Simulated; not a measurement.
Defect migration in fcc Al: Ge-vacancy pair (Ge on one host Al site, one Al site vacant), neutral cell. The step: one Al atom jumps into the vacancy from a nearby Al site (Ge-vacancy distance between ideal sites 2.86 → 4.95 Å); the atom moves 2.76 Å along (0.48, -0.48, 0.00) of the unit cell; the moving atom starts with neighbours Al at 2.81, 3 Al at 2.82, Al at 2.85, Al at 2.86, 4 Al at 2.88, Al at 2.89 Å and ends with 2 Al at 2.81, 2 Al at 2.82, Al at 2.85, Al at 2.87, 2 Al at 2.88, Al at 2.90, Al at 2.92; Ge at 2.91 Å. DFT values are from the program (plane-wave PAW, 420 eV unless said) in a cell of 32 host sites, spin-restricted, static, with no finite-size correction. Forms of the defect that were not tried may lie lower. The order of the sites in energy changes with the mesh. For the PBE band: the program found a first-order saddle point.

```
Level                                                                           Forward barrier (eV)  Cost of the band or of the saddle's single point
------------------------------------------------------------------------------  --------------------  ------------------------------------------------
CHGNet universal potential (has no charge state), its own band                                  0.25                                                 -
PBE, a 4×4×4 k-point mesh shifted by half a step, band relaxed                                  0.59           about 110 core-minutes (a rough figure)
PBE, a 6×6×6 k-point mesh shifted by half a step, same geometries                               0.60                     around 9 core-minutes (rough)
r2SCAN at 500 eV, a 4×4×4 k-point mesh shifted by half a step, same geometries                   ___                     around 6 core-minutes (rough)
```

Complete the blanks.


- r2SCAN at 500 eV, a 4×4×4 k-point mesh shifted by half a step, same geometries, Forward barrier (eV): 0.71

The program is a quantum-chemistry and plane-wave code.
